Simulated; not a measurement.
Start of a relaxation of wurtzite AlN, (10-10) cell, strained to ZnO -3.0% (held in plane at the lattice of ZnO strained by -3 %):

```xyz
8
Lattice="3.1811 0.0000 0.0000 0.0000 5.1350 0.0000 0.0000 0.0000 5.3177" Properties=species:S:1:pos:R:3 pbc="T T T"
Al     0.0000     0.0000     0.0000
N      0.0000     1.9308     0.0000
Al     1.5905     2.5675     0.8863
N      1.5905     4.4982     0.8863
Al     1.5905     0.0000     2.6589
N      1.5905     1.9308     2.6589
Al     0.0000     2.5675     3.5451
N      0.0000     4.4982     3.5451
```

These are PBE (plane waves to 420 eV, PAW) values and carry that method's errors. No spin–orbit coupling. Its k-point mesh 10×6×6, Fermi–Dirac width 0.01 eV.

Held fixed: cell quantities a, b, angles; free forces relaxed under 0.01 eV/Å.

Problem. What does it relax into, and how much energy is released?

Solution. The energy falls by 0.023 eV, and the end has space group Cmc2_1, which the start had and the run cannot lower.

```xyz
8
Lattice="3.1811 0.0000 0.0000 0.0000 5.1350 0.0000 0.0000 0.0000 5.3625" Properties=species:S:1:pos:R:3 pbc="T T T"
Al     0.0000    -0.0057     0.0036
N      0.0000     1.9365     0.0138
Al     1.5906     2.5618     0.8902
N      1.5906     4.5040     0.8800
Al     1.5906    -0.0057     2.6848
N      1.5906     1.9365     2.6950
Al     0.0000     2.5618     3.5714
N      0.0000     4.5040     3.5612
```
